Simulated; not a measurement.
Functionals compared on NH2 on the 1x1 (111) surface of fcc Cu, one in a 2x2 cell, started at the site 'bridge Cu-Cu (span 2.6 Å)', in the program (plane waves, PAW). The structure was relaxed with PBE; the other rows are single points on it, each with its references at the same level. Cutoff 420 eV (500 eV for r2SCAN).

Slab: 19 atoms, 6.2 Å thick at the start under the adsorbate (thin: gaps and levels are the slab's own); k 6x6x1, smearing 0.1 eV, dipole-corrected; 8 atoms held, the rest relaxed; no symmetry held; spin-polarised, no spin-orbit, no U, no dispersion correction. The starting moment vanished. At the end it is bonded to 2 Cu. In PBE it is, or lies within 0.03 eV of, the lowest of the starts that converged. These notes are the PBE run's. r2SCAN: The program's check for a lower electronic state was not made. Adsorption energies are against NH3(g) − ½ H2(g). A negative adsorption energy means that the adsorbate is more stable on the surface than in its reference.

```
functional  adsorption energy (eV)  work function of the top face (eV)  change of the work function (eV)  magnetic moment of the cell (μB)  rough cost of the single point
----------  ----------------------  ----------------------------------  --------------------------------  --------------------------------  ------------------------------
PBE                           0.41                                3.42                             -1.35                              0.00                               –
RPBE                          0.64                                3.31                             -1.29                              0.00    very roughly 13 core-minutes
r2SCAN                        0.16                                3.44                             -1.36                              0.00    very roughly 29 core-minutes
```

The program is a quantum-chemistry and plane-wave code.
